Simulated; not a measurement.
zinc blende InP, (110) cell, strained to GaP (held in plane at the lattice of GaP): strain -7.59 and -7.62 % in plane, +6.60 % along the normal after relaxing.

```xyz
4
Lattice="3.8939 0.0000 0.0000 0.0000 5.5049 0.0000 0.0000 0.0000 4.4918" Properties=species:S:1:pos:R:3 pbc="T T T"
In     0.0000    -0.0855     0.0000
P      1.9469     1.4617     0.0000
In     1.9469     2.6670     2.2459
P      0.0000     4.2141     2.2459
```

Values marked by level come from PBE (plane waves to 420 eV, PAW); r2SCAN (plane waves to 500 eV, PAW); PBE with spin-orbit coupling (plane waves to 420 eV, PAW); HSE06 (plane waves to 420 eV, PAW); HSE06 with spin-orbit coupling (plane waves to 420 eV, PAW). Geometries and values that name no level are of the first. Values not marked SOC have no spin–orbit coupling; PBE gaps are too small against experiment. Its k-point mesh 8×6×7, Fermi–Dirac width 0.01 eV. HSE06 ran on meshes of its own (5×4×5, 4×3×4); its edges and gaps are taken over the mesh and over extra points off it, mostly where PBE has its edges.

All levels ran on one geometry.

| level | mesh | gap (eV) | valence edge over the mean potential (eV) | conduction edge (eV) |
|---|---|---|---|---|
| PBE | 8×6×7 | under 0.05 | – | – |
| r2SCAN | 8×6×7 | 0.20 | 4.36 | 4.56 |
| HSE06 | 5×4×5 | 0.60 | 4.11 | 4.71 |
| PBE+SOC | 8×6×7 | under 0.05 | – | – |
| HSE06+SOC | 4×3×4 | 0.61 | 4.11 | 4.72 |
